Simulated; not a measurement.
Start from BiOF (space group P4/nmm, No. 129; a = 3.737 Å, c = 6.163 Å). Axes: x, y, z lie along a, b, c of the conventional cell.

It is then changed as follows: uniaxial stress, 0.5 GPa tension along x; all other stress components relax to zero.

Levels (PAW): PBEsol (420 eV, spin-orbit coupling left out); PBEsol+SOC (420 eV, with spin-orbit coupling).

The geometry is relaxed with PBEsol.

- PBEsol electron mass = 0.87 mₑ along k, 0.41 mₑ across (at Z)
- PBEsol band gap = 3.14 eV
- PBEsol pressure = -1.7 kbar
- PBEsol gap character = direct at Z

What does PBEsol+SOC give at this geometry for the electron mass, band gap, pressure and gap character?

The electron mass changes from 0.87 mₑ along k, 0.41 mₑ across (at Z) to 0.89 mₑ along k, 0.53 mₑ across (at Z); the band gap shrinks by 0.42 eV (3.14 eV → 2.72 eV); the pressure rises by 3.54 kbar, from -1.7 kbar to 1.9 kbar; the gap character is still direct at Z.

Single points use the geometry relaxed with PBEsol. Differences between runs with and without spin-orbit coupling are approximate. With Bi present, leaving out spin-orbit coupling can change the band edges. Load acts through the strain it causes; cell and atoms are relaxed under it. Effective masses come from finite differences of ±0.01 Å⁻¹. Along k means along the line from Γ to the band edge. Stability under load was not tested beyond the relaxation. k-point labels follow each cell's own Brillouin zone.
